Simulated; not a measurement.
CO on the 1x1 (110) surface of bcc W, one in a 2x2 cell, started at the site 'hollow W-W-W'

Calculation: r2SCAN, at the PBE geometry (plane waves to 500 eV, PAW).

Model: 18-atom slab, 6.6 Å thick at the start under the adsorbate (thin: gaps and levels are the slab's own), 6x6x1 mesh, Fermi-Dirac 0.1 eV, dipole correction, single point; on the structure that PBE left under its start's symmetry; no spin, no spin-orbit, no U, no dispersion correction. At the end its C is bonded mainly to one W, at 2.03 Å, with two more W at 2.72 Å. In PBE it is, or lies within 0.03 eV of, the lowest of the starts that converged; the order may differ at this level.

```
Item                                                                                                                                              Value
--------------------------------------------------------------------------------------  ---------------------------------------------------------------
adsorption energy against CO(g) at the same level                                                                                        -46.1 kcal/mol
work function of the top face                                                                                                                   5.71 eV
change of the work function                                                                                                                     0.81 eV
change of the step from the bottom to the top vacuum level, against the clean slab                                                              0.81 eV
height of the binding atom over the mean of the host atoms within 0.3 Å of the top one                                                          1.814 Å
nearest host atoms of the binding atom                                                                            W at 2.03 Å, W at 2.72 Å, W at 2.72 Å
note                                                                                    in the relaxation the adsorbate left its starting site by 0.6 Å
cost                                                                                                                        very roughly 2 core-minutes
```

A negative adsorption energy means that the adsorbate is more stable on the surface than in its reference.
